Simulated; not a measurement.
Response to strain in PbSe

Take PbSe in the rock salt structure (space group Fm-3m, No. 225; a = 6.218 Å) as the base. Axes: x, y, z lie along the cube axes.

Strains are applied to the cell and any free atomic positions relax.

Method: Kohn–Sham DFT with the PBE functional, run with PAW and 420 eV plane waves, no spin-orbit coupling.

Notes on the quantities. energy relative to the base: free energy F.

| uniaxial strain ε_zz (%) | energy relative to the base (meV/atom) |
|---|---|
| 0 | 0.0 |
| 0.5 | 0.3 |
| 1 | 1.0 |
| 1.5 | ? |
| 2 | 4.0 |
| 2.5 | 6.1 |
| 3 | 8.6 |

Problem. Fit ΔE = Aε² + Bε³ (ε in %) to the rows shown and predict the withheld row.

Solution. Least squares on the printed values gives A = 1.08 and B = -0.041 meV/atom (largest residual 0.0 meV/atom); this predicts 2.3 meV/atom, and the run gives 2.3 meV/atom, in agreement.

No phonon test of stability was made.
